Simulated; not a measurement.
## metastable zinc-blende AlN: the defect H interstitial started on N

Method: PBE, PAW (plane waves to 420 eV). Cell: 64 sites, 2×2×2; final energies on a 2×2×2 shifted mesh. Site at the start: bound to N, open side. Energies of charged states are corrected for periodic images (point charge plus alignment at distant sites). Dielectric constants: PBE linear response of the host. Host gap at this level: 3.31 eV. These values are not converged in cell size to better than tenths of an eV. Levels are measured in PBE's own, too narrow, gap. Spin–orbit coupling is left out. Each state is the lowest found from its start.

Formation energies E_f are given with the Fermi level at the valence-band maximum. Chemical conditions: Al-rich (Δμ(H) = -0.003 eV, bounded by AlH3 (R-3c); only phases computed here count, gases as isolated molecules at 0 K); N-rich (Δμ(H) = -0.34 eV, bounded by NH3 molecule; only phases computed here count, gases as isolated molecules at 0 K). Reference phases: H: H2 molecule in a box.

The name describes the start; the neighbours show where the added atom ended.

```tsv
charge	moment (μB)	largest move off a lattice site (Å)	neighbours of the added atom at the end (Å)	image correction with alignment (eV)	E_f, Al-rich (eV)	E_f, N-rich (eV)
+1	not spin-polarised	0.15	N 1.05, Al 2.02, Al 2.02, Al 2.02, N 2.25, N 2.25, N 2.25	0.27	-0.37	-0.03
0*	1.0	0.17	N 1.05, Al 2.03, Al 2.03, Al 2.04, N 2.25, N 2.26, N 2.26	–	–	–
−1*	not spin-polarised	0.19	N 1.04, Al 2.05, Al 2.05, Al 2.05, N 2.26, N 2.27, N 2.27	–	–	–
```

* At this level the carrier isn't localised at the defect: at charge 0 electrons occupy the conduction band; at charge −1 electrons occupy the conduction band. Such a state is shallow or no state of the defect, and this cell gives it no level.

No other site or start that was run ended lower by more than 0.1 eV.

Flagged in the runs: a doubtful potential alignment, a strain field that reaches the edge of the cell.
